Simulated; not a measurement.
Start of a relaxation of cubic KMgF3 (1 1 0) on cubic KTaO3 (1 1 0) (film strained to the substrate, faces as cut), prepared with a machine-learned potential:

```
CELL_PARAMETERS angstrom
      5.69164     0.00000    -0.01183
      0.00000     4.02459     0.12910
     -0.05033    -0.91121    23.61943
ATOMIC_POSITIONS crystal
  K  0.23980 0.13074 0.09150
  Ta 0.74432 0.63073 0.08845
  O  0.54991 0.62911 0.02446
  O  0.01149 0.63000 0.04215
  O  0.73251 0.13090 0.10010
  K  0.73907 0.13303 0.21600
  Ta 0.24137 0.63263 0.21593
  O  0.98834 0.63135 0.16091
  O  0.47900 0.63177 0.15634
  O  0.24150 0.13269 0.21973
  K  0.24116 0.13429 0.34159
  Ta 0.74380 0.63480 0.34148
  O  0.49509 0.63384 0.27808
  O  0.99506 0.63345 0.27981
  O  0.74315 0.13482 0.33820
  K  0.75007 0.13830 0.46532
  Ta 0.25353 0.63832 0.46900
  O  0.98340 0.63637 0.40130
  O  0.49237 0.63648 0.39692
  O  0.23995 0.13785 0.45744
  O  0.52049 0.63955 0.51579
  O  0.06006 0.63992 0.53310
  K  0.87294 0.14074 0.59824
  Mg 0.35940 0.64058 0.59326
  F  0.37541 0.14084 0.60007
  K  0.39213 0.13853 0.71543
  Mg 0.88789 0.63861 0.71745
  F  0.64150 0.64043 0.65333
  F  0.13948 0.64003 0.65921
  F  0.88798 0.13858 0.71802
  K  0.89560 0.13513 0.84041
  Mg 0.39091 0.63320 0.83964
  F  0.13620 0.63630 0.77997
  F  0.63671 0.63580 0.77740
  F  0.39142 0.13319 0.83917
  K  0.38542 0.12967 0.95833
  Mg 0.86892 0.63027 0.96357
  F  0.64441 0.63087 0.89834
  F  0.14741 0.63074 0.90400
  F  0.88409 0.13001 0.95717
```

The numbers are results of PBE (plane waves to 420 eV, PAW), not measurements. Scalar-relativistic, without spin–orbit coupling; the runs are not spin-polarised. Its k-point mesh 4×6×1, Fermi–Dirac width 0.05 eV.

Held fixed: cell quantities a, b, gamma; free forces relaxed under 0.04 eV/Å.

Task: What does it relax into, and how much energy is released?

Result: The energy falls by 0.334 eV, and the end has space group P1.

```
CELL_PARAMETERS angstrom
      5.69165    -0.00036    -0.00107
      0.00001     4.02419     0.14110
     -0.00582    -0.83794    23.53522
ATOMIC_POSITIONS crystal
  K  0.30985 0.13445 0.09232
  Ta 0.80990 0.63450 0.09058
  O  0.57690 0.63456 0.03382
  O  0.04356 0.63460 0.03400
  O  0.80987 0.13457 0.10099
  K  0.81015 0.13472 0.21725
  Ta 0.31011 0.63472 0.21633
  O  0.06485 0.63461 0.15822
  O  0.55520 0.63462 0.15817
  O  0.31023 0.13468 0.21848
  K  0.31033 0.13491 0.34007
  Ta 0.81028 0.63493 0.34101
  O  0.56034 0.63476 0.27866
  O  0.06033 0.63476 0.27867
  O  0.81038 0.13485 0.33886
  K  0.81040 0.13513 0.46501
  Ta 0.31042 0.63511 0.46675
  O  0.05561 0.63495 0.39914
  O  0.56526 0.63495 0.39913
  O  0.31044 0.13501 0.45634
  O  0.54393 0.63509 0.52341
  O  0.07727 0.63503 0.52343
  K  0.81090 0.13457 0.59834
  Mg 0.31083 0.63480 0.59491
  F  0.31082 0.13484 0.60048
  K  0.31094 0.13490 0.71716
  Mg 0.81092 0.63490 0.71775
  F  0.56486 0.63484 0.65568
  F  0.05708 0.63485 0.65573
  F  0.81094 0.13490 0.71778
  K  0.81100 0.13499 0.84017
  Mg 0.31100 0.63501 0.83958
  F  0.06087 0.63495 0.77869
  F  0.56088 0.63495 0.77864
  F  0.31098 0.13500 0.83955
  K  0.31122 0.13536 0.95900
  Mg 0.81101 0.63503 0.96242
  F  0.55729 0.63503 0.90158
  F  0.06506 0.63503 0.90167
  F  0.81105 0.13498 0.95685
```
